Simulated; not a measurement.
H2 on the 1x1 (100) surface of beta Ga2O3 (cut with top plane Ga + 2 O), one in a 2x1 cell, energies for each (36.2 Å²). Energies are against H2(g), without zero-point or thermal terms; each row is named by its start (#2, #3: further inequivalent places of a kind).

Host crystal: beta Ga2O3, with a band gap (PBE, scalar-relativistic without spin-orbit coupling).

Level of theory: PBE with D3(BJ) dispersion (plane waves to 420 eV, PAW).

Set-up: 42 atoms, 10.2 Å thick at the start under the adsorbate (thin: gaps and levels are the slab's own); mesh 3x4x1; 0.01 eV smearing; dipole correction on; 20 atoms held, the rest relaxed; each run with such symmetry as its start has; no spin, no spin-orbit, no U.

A negative adsorption energy means that the adsorbate is more stable on the surface than in its reference. Starts that drift may end in the same place. Heights count from the host atoms within 0.3 Å of the top one.

| starting site | E_ads (eV) | height (Å) | nearest host atom (Å) | bonded to | change of the vacuum step (eV) | lateral drift (Å) |
|---|---|---|---|---|---|---|
| top O | -0.04 | 3.30 | O 3.23 | none within bonding distance | 0.00 | 0.0 |
| top O #2 | -0.04 | 3.26 | O 3.21 | none within bonding distance | 0.00 | 0.1 |
| top Ga | -0.09 | 2.54 | Ga 2.74 | none within bonding distance | -0.21 | 0.0 |
| hollow Ga-O-O over Ga at depth 3.2 Å | -0.09 | 2.54 | Ga 2.74 | none within bonding distance | -0.21 | 1.3 |
| hollow Ga over Ga at depth 9.3 Å | -0.09 | 2.55 | Ga 2.75 | none within bonding distance | -0.20 | 1.2 |
